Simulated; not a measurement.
# HfGeO3 (model structure, started from the PbTiO3 type, P4mm, No. 99, 5 atoms in the cell): smallest direct gap on the k points sampled by level of theory

No measured value is used here.

```csv
level (code),value (eV)
LDA,2.37
PBEsol,2.37
PBEsol+SOC,2.23
r²SCAN,2.69
r²SCAN+SOC,___
dielectric-dependent PBEsol hybrid,3.65
HSE06,___
HSE06+SOC,3.50
PBE0,___
```

**Question.** Some entries are withheld; supply them.

**Answer.** 
- r²SCAN+SOC, value (eV): 2.57
- HSE06, value (eV): 3.62
- PBE0, value (eV): 4.32

At these levels the smallest gap is indirect and lower: LDA 1.43, PBEsol 1.39, PBEsol+SOC 1.38, r²SCAN 1.65, r²SCAN+SOC 1.65, dielectric-dependent PBEsol hybrid 2.41, HSE06 2.31, HSE06+SOC 2.31, PBE0 3.00 eV. Computed values are for a static lattice. Levels without +SOC have no spin–orbit coupling; where heavier elements are present it shifts gaps, mostly down, and can invert bands.  The dielectric-dependent PBEsol hybrid took an exact-exchange fraction of 0.167 (1/ε∞ as computed). Values are at the PBEsol cell. Cutoffs and k meshes differ between the levels. The program's density-functional and Hartree–Fock values are scalar-relativistic unless marked +SOC, with PAW data made under PBE.

A model structure was made by putting elements into a prototype or built by hand; it is no filed structure, need not be a known phase, and can be a saddle point held by its symmetry.
